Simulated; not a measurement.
C on the 1x1 (10-10) surface of wurtzite GaN (cut with top plane Ga + N), one in a 2x1 cell, started at the site 'top Ga'

Host crystal: wurtzite GaN, with a band gap (PBE, scalar-relativistic without spin-orbit coupling).

These are PBE (plane waves to 420 eV, PAW) values and carry that method's errors.

Slab: 33 atoms, 9.3 Å thick at the start under the adsorbate (thin: gaps and levels are the slab's own); k 3x4x1, smearing 0.01 eV, dipole-corrected; 16 atoms held, the rest relaxed; symmetry of the start imposed; spin-polarised, no spin-orbit, no U, no dispersion correction. The starting moment vanished. At the end it is bonded to N. In PBE it is, or lies within 0.03 eV of, the lowest of the starts that converged.

```yaml
energy of the end state, in which the adsorbate paired with a surface N atom, against an atom of graphite: 65.2 kcal/mol
change_of_the_step_from_the_bottom_to_the_top_vacuum_level_against_the_clean_slab: 0.83 eV
energy_released_by_relaxation: 3.77 eV
height of the binding atom over the mean of the host atoms within 0.3 Å of the top one: 0.436 Å
magnetic_moment_of_the_cell: 0.00 μB
largest_move_of_a_host_atom: 1.18 Å
caution: the host itself rearranges in this cell, so the energy holds part of a reconstruction
note: in the relaxation the adsorbate left its starting site by 1.8 Å
cost: about 90 core-minutes (a rough figure)
```

A negative adsorption energy means that the adsorbate is more stable on the surface than in its reference.
